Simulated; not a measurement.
**SrVO$_{3}$ (space group R-3m, No. 166; ferromagnetic; a hypothetical phase, not in the database extracts checked)**

```
SrVO3
1.0
    2.72701     1.57444     2.19640
   -2.72701     1.57444     2.19640
    0.00000    -3.14888     2.19640
Sr V O
1 1 3
Cartesian
  0.00000   0.00000   0.00000
  0.00000   0.00000   3.29460
  1.36351  -0.78722   2.19640
 -1.36351  -0.78722   2.19640
  0.00000   1.57444   2.19640
```

Method: PBEsol+U (U_eff on d states: V 3.25 eV)/PAW, scalar-relativistic without spin-orbit coupling. Γ-centred 12×12×12 mesh, Fermi–Dirac width 0.05 eV.

```yaml
volume_per_atom: 11.32 Å³
density: 5.48 g/cm³
band_gap: zero
magnetic_state: ferromagnetic
total_energy: -1612.660 eV/atom (σ→0; compares only within this code and set-up)
```

Real SrVO$_{3}$ is a cubic perovskite and a paramagnetic metal, so the ferromagnetic order and the rhombohedral distortion here belong to this PBEsol+U calculation. Other magnetic states were not ruled out. No phonon test of stability was made. The base started in Pm-3m and relaxed to R-3m at this level. The U values are a database's picks, fitted on other projectors than the ortho-atomic ones used here.
